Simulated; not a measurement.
## Point defect C on the S site in monolayer 1H WS2

All values below come from PBE, PAW (plane waves to 420 eV). The supercell holds 48 host sites (4×4×1 repeats of a cell of 3 atoms), with a 3×3×1 Γ-centred k-point sampling for the final energies. Site at the start: the S site. A cell of this size leaves errors of a few tenths of an eV.  Spin–orbit coupling is left out, which matters for these heavy elements. Each state is the lowest found from its start.

Formation energies E_f are those of the neutral cell. Chemical conditions: W-rich (Δμ(S) = -1.26 eV, Δμ(C) = -0.29 eV, bounded by hexagonal WC; only phases computed here count, gases as isolated molecules at 0 K). Reference phases: C: graphite, S: S8 molecule in a box.

```tsv
charge	moment (μB)	point group	largest move off a lattice site (Å)	E_f, W-rich (eV)	above the lowest spin state (eV)
0	not spin-polarised	C3v	0.72	2.62	0.00
0	0.0	C3v	0.72	2.62	0.00
```

Point groups are those of the whole cell at tolerances of 0.03 and 0.1 Å ("near" where only the looser one holds); none is given for unsettled states.

Starting moments that weren't kept: charge 0 began with 2 μB and ended with 0.0.

All states together cost very roughly 3 core-hours.
